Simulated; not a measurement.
## (BeTe)4/(MgS)5 zinc blende (111) superlattice on Si (MgS held in this type, which need not be the stable form)

A (111) superlattice of 4 double layers of BeTe and 5 of MgS (both in the zinc blende type), in-plane lattice that of Si; the cell holds Be4Te4Mg5S5 (MgS held in this type, which need not be the stable form). Offsets are the edge of MgS less that of BeTe. The cell's two interfaces are unlike (Te–Mg bonds at one, Be–S bonds at the other), and with the slopes below their offsets differ by some tenths of an eV; the single value given for each level doesn't resolve this.

Methods: PBE (plane waves to 420 eV, PAW); HSE06 (plane waves to 420 eV, PAW). Geometries and values that name no level are of the first. No spin–orbit coupling; with elements this heavy it can move edges by tenths of an eV. Its k-point mesh 9×9×1, Fermi–Dirac width 0.01 eV. HSE06 ran on meshes of its own (6×6×2); its edges and gaps are taken over the mesh and over extra points off it, mostly where PBE has its edges.

| Quantity | Value |
|---|---|
| period | 30.39 Å |
| in-plane lattice vector | 3.868 Å |
| strain of bulk BeTe held on this lattice, in plane and along the normal | -3.42 %, then +1.37 % |
| strain of bulk MgS held on this lattice, in plane and along the normal | -4.00 %, then +2.98 % |
| PBE gap of the superlattice over the mesh and listed points off it | 0.48 eV |
| slope of the mean potential energy in BeTe | +4.0 MV/cm × e |
| slope of the mean potential energy in MgS | -0.6 MV/cm × e |
| valence offset, MgS less BeTe (PBE) | -2.25 eV |
| valence offset, MgS less BeTe (HSE06 edges on the PBE line-up) | -2.54 eV |

```yaml
crystal:
  lattice:
    - [3.86787, 0.00000, 0.00000]
    - [-1.93394, 3.34968, 0.00000]
    - [0.00000, 0.00000, 30.38681]
  atoms:
    - { symbol: Be, position: [0.00000, 0.00000, 0.99625] }
    - { symbol: Te, position: [0.00000, 0.00000, 0.07659] }
    - { symbol: Be, position: [0.33333, 0.66667, 0.10530] }
    - { symbol: Te, position: [0.33333, 0.66667, 0.18545] }
    - { symbol: Be, position: [0.66667, 0.33333, 0.21421] }
    - { symbol: Te, position: [0.66667, 0.33333, 0.29438] }
    - { symbol: Be, position: [0.00000, 0.00000, 0.32276] }
    - { symbol: Te, position: [0.00000, 0.00000, 0.40242] }
    - { symbol: Mg, position: [0.33333, 0.66667, 0.44958] }
    - { symbol: S, position: [0.33333, 0.66667, 0.53023] }
    - { symbol: Mg, position: [0.66667, 0.33333, 0.56089] }
    - { symbol: S, position: [0.66667, 0.33333, 0.64163] }
    - { symbol: Mg, position: [0.00000, 0.00000, 0.67238] }
    - { symbol: S, position: [0.00000, 0.00000, 0.75312] }
    - { symbol: Mg, position: [0.33333, 0.66667, 0.78386] }
    - { symbol: S, position: [0.33333, 0.66667, 0.86460] }
    - { symbol: Mg, position: [0.66667, 0.33333, 0.89534] }
    - { symbol: S, position: [0.66667, 0.33333, 0.97672] }
```
